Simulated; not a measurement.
Structures of equal composition on the (111)B surface of zinc-blende InP (P plane on top): 2x2 In adatom at H3; 2x2 In adatom at T1; 2x2 In adatom at T4. The slabs share one bottom face, and each structure is named by its start. These are constructed structures in small cells; real faces may alloy, dewet or reconstruct in larger ones, and not all known structures of the face are among them. Slabs of about 14 Å, Fermi-Dirac smearing of 0.025 eV. Bottom of the slabs: H caps. Relaxed from the named starts with such symmetry as they have, on meshes of like density; energies extrapolated to zero smearing; no spin polarisation, no spin-orbit coupling, no U.

All values below come from r2SCAN, at the PBE geometry (plane waves to 500 eV, PAW).

Order them by energy per 1x1 cell (lowest first) at the level r2SCAN, at the PBE geometry.

2x2 In adatom at H3 (0.000 eV, gap 0.34 eV on the mesh), 2x2 In adatom at T4 (0.076 eV (3 In–P bonds formed), gap 0.41 eV on the mesh), 2x2 In adatom at T1 (0.375 eV, no gap on the mesh)
